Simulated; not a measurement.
## NaF (rock salt type) under epitaxial strain on (001)

In-plane vectors held, the normal and the atoms relaxed at PBE; strains carry about 0.1 % of mesh error. Materials are held in the type named, stable or not.

Methods: PBE (plane waves to 420 eV, PAW); r2SCAN (plane waves to 500 eV, PAW); PBE with spin-orbit coupling (plane waves to 420 eV, PAW); HSE06 (plane waves to 420 eV, PAW); HSE06 with spin-orbit coupling (plane waves to 420 eV, PAW). Geometries and values that name no level are of the first. Values not marked SOC have no spin–orbit coupling; PBE gaps are too small against experiment. HSE06 ran on meshes of its own (6×6×4, 5×5×4); its edges and gaps are taken over the mesh and over extra points off it, mostly where PBE has its edges.

```csv
in-plane lattice of,strain a1 (%),strain a2 (%),strain along the normal (%),PBE gap (eV),HSE06 gap (eV),HSE06+SOC gap (eV)
HfC,-1.04,-1.04,___,___,8.32,–
ZrC,+0.19,+0.19,-0.08,6.07,8.22,–
CdO,+1.43,+1.43,-0.67,5.98,8.11,8.08
CaO,+2.78,+2.78,-1.28,5.87,7.99,–
```

Task: Complete the blanks.

Result: 
- HfC, strain along the normal (%): +0.57
- HfC, PBE gap (eV): 6.17
